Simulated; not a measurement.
Levels about the gap of amorphous Si₄₀O₂₀ (60 atoms in a cell of 1094 Å³, 2.19 g/cm³; zone centre alone, so wide bands show as single levels with stretches between that a denser mesh fills), at the geometry that PBE relaxed, where it gives -1.2 GPa on a denser mesh. The participation number counts the atoms over which a state spreads; weights are charges in smoothed Voronoi cells. The levels come from a single point, so bond lengths are those of that geometry. Method of the levels: PBE, scalar-relativistic without spin-orbit coupling. Sampling: the zone centre alone; Fermi-Dirac width 0.02 eV; no spin polarisation. The usual formal charges leave 120 electrons over, as expected in a silicon-rich oxide, where Si–Si bonds hold such electrons. Defect or band-tail states can still bound the level spacing at the Fermi energy, so it needn't be the gap between extended states. At PBE the highest filled level is more localised than the others listed (a band-tail or defect state). The spacing is far wider than the smearing, but it is a value of this cell at the zone centre alone.

It comes from a melt-quench run on a machine-learned potential (CHGNet), relaxed afterwards by DFT. O atoms were pushed apart under 1.9 Å during the dynamics, to hinder bonds among them. The hot cell was widened where its pressure passed 15 GPa and was brought back towards the set density. It is the lowest in DFT energy of 2 quenches. It is a model cell: composition and starting density were chosen by hand, and all elements were melted together. No dispersion term was used. A short ab initio anneal came between quench and relaxation. Its density started from a set value of 2.19 and ended at 2.19 g/cm³. The quench (nominally 590 K/ps over its main leg) was far faster than any real one, so the model tends to hold more defects than a real film. A cell of this size samples the disorder only roughly. The volume was held where the preparation left it and the shape relaxed, at a PBE pressure of -1.2 GPa (tension). Stress components on the final sampling reach 2.0 GPa. On a 2×2×2 Γ-centred mesh force components of up to 0.34 eV/Å stay, since the relaxation ran on the zone centre alone. Cycles of charging lowered its energy after that relaxation.

```tsv
E - E(highest filled), eV	filling	participation number	largest on	weight Si	weight O
-0.89	filled	24.7	Si, 4 neighbours	0.87	0.13
-0.77	filled	26.6	Si, 4 neighbours	0.88	0.12
-0.63	filled	25.0	Si, 4 neighbours	0.90	0.10
-0.44	filled	26.7	Si, 4 neighbours	0.86	0.14
-0.35	filled	19.2	Si, 3 neighbours	0.90	0.10
-0.09	filled	24.4	Si, 4 neighbours	0.90	0.10
0.00	filled	11.4	Si, 2 neighbours	0.88	0.12
0.80	empty	22.3	Si, 4 neighbours	0.91	0.09
0.93	empty	19.7	Si, 4 neighbours	0.88	0.12
1.08	empty	26.1	Si, 2 neighbours	0.86	0.14
1.23	empty	27.4	Si, 2 neighbours	0.84	0.16
1.28	empty	26.2	Si, 4 neighbours	0.87	0.13
1.40	empty	35.4	Si, 4 neighbours	0.86	0.14
1.42	empty	28.2	Si, 2 neighbours	0.89	0.11
```

Most localised among these is the filled level at +0.00 eV, on a Si atom, which has 2 neighbours (Si 2.46 Å, Si 2.57 Å).
